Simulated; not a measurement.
Consider W in the bcc (W type) structure (space group Im-3m, No. 229; a = 3.1838 Å; relaxed with 0.1 eV smearing). Axes: x, y, z lie along the cube axes.

Method: PBE (PAW, spin-orbit coupling left out).

Before the change:

The pressure comes out as 0.0 GPa.

One thing is altered: tensile biaxial strain of 3.00 % in the plane normal to [001], as in epitaxy on a mismatched substrate; the out-of-plane cell vector and the atoms relax.

**Question.** How does this affect the energy relative to the base?

**Answer.** The energy grows by 47 meV/atom.

**Question.** What does the calculation give for the ratio −ε⊥/ε∥ after the change?

**Answer.** The ratio −ε⊥/ε∥ is 0.72.

**Question.** Estimate the effect on the pressure.

**Answer.** The pressure (mean of the normal stresses, compression positive) goes from zero to -10.0 GPa.

Whether these cells are dynamically stable was not tested. All final runs are without spin polarisation.
